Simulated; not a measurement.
Relaxation of the outer planes of the (001) surface of C54 TiSi2 in its 1x1 cell (cut with top plane 2 Si + Ti, bottom plane 2 Si + Ti), outermost plane spacing 2.14 Å in the ideal cut.

Method: PBE (plane waves to 420 eV, PAW).

Model: 18-atom slab, Si12Ti6, 10.7 Å thick at the start, 9x9x1 mesh, Fermi-Dirac 0.1 eV, dipole correction, all atoms relaxed; symmetry of the start imposed; no spin, no spin-orbit, no U.

```tsv
plane	atoms	bulk spacing to the next (Å)	relaxed spacing (Å)	change (%)	rumpling (Å)
1	2 Si + Ti	2.140	?	?	?
2	2 Si + Ti	2.140	2.152	0.6	0.03 (Ti outermost)
```

Task: What belongs in the gaps?

Result: 
- 1, relaxed spacing (Å): 2.133
- 1, change (%): -0.4
- 1, rumpling (Å): 0.00
